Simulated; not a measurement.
# InSb, response to strain

Consider InSb in the zinc blende structure (space group F-43m, No. 216).

```xyz
2
Lattice="0.0000 3.2781 3.2781 3.2781 0.0000 3.2781 3.2781 3.2781 0.0000" Properties=species:S:1:pos:R:3 pbc="T T T"
In     0.0000     0.0000     0.0000
Sb     1.6390     1.6390     1.6390
```

Cartesian axes are those of the cell as printed.

Strains are applied to the cell and any free atomic positions relax.

Level of theory: r2SCAN, no spin-orbit coupling.

Notes on the quantities. pressure: mean of the normal stresses, compression positive; energy relative to the base: free energy F.

| case | pressure | volume per atom | energy relative to the base |
|---|---|---|---|
| base | 0.0 GPa | 35.23 Å³ | 0 meV/atom |
| uniaxial strain ε_zz = +0.50 % | ? | 35.40 Å³ | +0.2 meV/atom |
| uniaxial strain ε_zz = +1.00 % | -0.4 GPa | 35.58 Å³ | +0.7 meV/atom |
| uniaxial strain ε_zz = +1.50 % | -0.6 GPa | 35.75 Å³ | +1.5 meV/atom |
| uniaxial strain ε_zz = +2.00 % | -0.8 GPa | 35.93 Å³ | +2.7 meV/atom |
| uniaxial strain ε_zz = +2.50 % | -1.0 GPa | 36.11 Å³ | +4.3 meV/atom |
| uniaxial strain ε_zz = +3.00 % | -1.2 GPa | 36.28 Å³ | +6.1 meV/atom |

### Question
What belongs in the blanks?

### Answer

- uniaxial strain ε_zz = +0.50 %, pressure: -0.2 GPa

No phonon test of stability was made. All final runs are without spin polarisation.
